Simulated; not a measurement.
Band offset of MgTe/CdTe (001) on MgTe by the potential line-up, from a (001) superlattice of 4 double layers of MgTe and 10 of CdTe (both in the zinc blende type), in-plane lattice that of MgTe; the cell holds Mg4Te14Cd10 (MgTe held in this type, which need not be the stable form). Offsets are the edge of CdTe less that of MgTe.

Levels used, each named beside its values: PBE (plane waves to 420 eV, PAW); HSE06 (plane waves to 420 eV, PAW). Geometries and values that name no level are of the first. No spin–orbit coupling; with elements this heavy it can move edges by tenths of an eV. Its k-point mesh 5×5×1, Fermi–Dirac width 0.01 eV. HSE06 ran on meshes of its own (4×4×3); its edges and gaps are taken over the mesh and over extra points off it, mostly where PBE has its edges.

| quantity (eV) | MgTe | CdTe |
|---|---|---|
| valence edge over the bulk's mean potential (HSE06) | -0.962 | -0.540 |
| conduction edge over the same (HSE06) | 2.208 | 0.882 |

In the superlattice the mean electrostatic potential energy in CdTe lies +0.243 eV against that in MgTe (PBE).

Task: Work out the offsets and the type of alignment.

Result: Valence: -0.540 − (-0.962) + (+0.243) = +0.66 eV. Conduction: 0.882 − (2.208) + (+0.243) = -1.08 eV. The junction is type I (straddling).
